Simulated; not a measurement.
GaN in the wurtzite type, held in plane at the (0001) lattices named and relaxed along the normal. Left out are strains over 5 % and unequal in-plane strains.

Methods: PBE (plane waves to 420 eV, PAW); r2SCAN (plane waves to 500 eV, PAW); PBE with spin-orbit coupling (plane waves to 420 eV, PAW); HSE06 (plane waves to 420 eV, PAW); HSE06 with spin-orbit coupling (plane waves to 420 eV, PAW). Geometries and values that name no level are of the first. Values not marked SOC have no spin–orbit coupling; PBE gaps are too small against experiment. HSE06 ran on meshes of its own (9×9×4, 6×6×3); its edges and gaps are taken over the mesh and over extra points off it, mostly where PBE has its edges.

| in-plane lattice of | in-plane strain (%) | strain along the normal (%) |
|---|---|---|
| SiC | -3.920 | 1.81 |
| AlN | -2.730 | 1.25 |
| GaN -2 % | -2.000 | withheld |
| GaN -1 % | -1.000 | 0.45 |
| GaN +1 % | 1.000 | -0.45 |
| ZnO | 1.910 | -0.85 |
| GaN +2 % | 2.000 | -0.89 |
| GaN +3 % | 3.000 | -1.33 |

Problem. Fit y = a + b x to the rows shown by least squares, with x the second column and y the third, and predict the withheld row.

Solution. The fit gives a = 0.015 and b = -0.453, with a root-mean-square miss of 0.012 on the rows shown. At x = -2.000 it predicts 0.92; the run gives 0.91, a miss of +0.01.
